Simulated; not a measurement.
Start from Mg2Ge in the anti-fluorite structure (space group Fm-3m, No. 225; a = 6.364 Å). Axes: x, y, z lie along the cube axes.

Method: PBEsol (plane waves to 420 eV, PAW, no spin-orbit coupling).

Before the change:

```
Item        Value
--------  -------
Band gap  0.08 eV
Pressure  0.0 GPa
```

The change: a pure shear with ε_xy = ε_yx = 0.0086, atoms relaxed at fixed cell.

How does this affect the energy relative to the base, band gap and pressure?

The energy grows by 0.9 meV/atom; the band gap falls from 0.08 eV to 0.01 eV; the pressure (mean of the normal stresses, compression positive) is still 0.0 GPa.

The cells carry an imposed strain or load. Stability against distortions was not tested. All final runs are without spin polarisation. A zero or small gap of Mg2Ge can be the functional's error rather than a property of the material.

The program is a code for electronic structure.
